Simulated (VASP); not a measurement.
# KI: stress against strain

KI (rock salt, Fm-3m, 46.388 Å³/atom and stress up to 0.01 GPa in the relaxed cell, cube axes along x, y and z) under an equal strain ε along x and y, with z held. PBE in VASP (plane waves, PAW), 480 eV, 8×8×8 Γ-centred mesh, Gaussian smearing 0.05 eV; ions are relaxed, or left where forces stay under 0.02 eV/Å, within the symmetry of each cell. Against the start cell, which lies near the measured one, the relaxed cell differs by 5.0 % in volume; the values below rest on it. Stress is positive for a compressed cell.

Here s stands for strain and y for stress xx.

| strain (%) | stress xx (GPa) |
|---|---|
| -1.50 | 0.47 |
| -1.00 | 0.31 |
| -0.50 | 0.15 |
| 0.00 | 0.00 |
| 0.50 | -0.13 |
| 1.00 | -0.26 |
| 1.50 | -0.37 |
| 3.00 | ? |

Fit y of the 7 rows that show it with a straight line. Means: s 0, y 0.024. About the means, the sum of products is -1.9700 and the sum of squares of s is 7.0000; the slope is their ratio. Least squares gives y = 0.024 - 0.2814·s. Residuals (row less fit): 0.024, 0.005, -0.015, -0.024, -0.013, -0.003, 0.028; standard error 0.022 (degrees of freedom: 5). The slope gives the elastic constants C11 + C12 = 28.1 ± 0.8 GPa (± standard error of the fit, which holds the terms cut off).

Problem. Predict the withheld y at s = 3.00 from the fit, and compare with the calculation.

Solution. y = 0.024 - 0.2814 × 3.0 = -0.820 GPa. The calculation gives -0.67 GPa, 0.150 GPa above the prediction (13.2 % of the range of y in the table). The row lies outside the fitted rows, so this is an extrapolation. From the scatter of the fitted rows alone, a prediction at this place has a standard error of 0.034 GPa, so the miss is 4.4 times that.

A polynomial of degree 2 through the 12 other runs of the series gives -0.65 there, so most of the miss is curvature that the fit leaves out. Spin-orbit coupling is left out, which can shift these values for the heavy elements here. Rows are the converged runs of the series near zero and its far end, less any whose ions stayed unrelaxed beside relaxed ones; series whose fitted rows scatter by over a few per cent of the range, as at a crossing or softening among them, aren't shown in this form. Most that stay on the fit to the last digits aren't either.
